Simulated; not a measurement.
The cell is built on a prototype and need not be the phase stable at ambient conditions.

Tunnelling through a barrier is set by its complex band structure: the current falls as exp(−2κd) with the smallest κ.

Input:

```xyz
8
Lattice="5.6821 0.0000 0.0000 0.0000 6.5412 0.0000 0.0000 0.0000 3.4129" Properties=species:S:1:pos:R:3 pbc="T T T"
B      3.4006     5.4878     0.8532
B      0.5595     4.3239     2.5597
B      2.2815     1.0533     2.5597
B      5.1225     2.2173     0.8532
As     3.4569     1.0754     0.8532
As     6.2979     2.1952     2.5597
As     2.2252     5.4658     2.5597
As    -0.6158     4.3460     0.8532
```

Space group of this cell: Pnma. The cell was relaxed by PBE-D3(BJ); by r2SCAN its mean pressure is 1.0 GPa.

Transport runs along the normal of the first two printed cell vectors.

The gap is the functional's own. No spin-orbit coupling. Mid-gap values are interpolated on the energy grid.

Task: Predict the band gap and the smallest decay constant κ at mid-gap from r2SCAN.

Result: Gap 0.53 eV on a 6×6×10 mesh; κ = 0.097 1/Å. Two in-plane wavevectors nearly tie there: at the nearest computed energy, the slowest states at the zone centre and at (0.500, 0.500) of the in-plane reciprocal vectors both have κ = 0.099 1/Å.
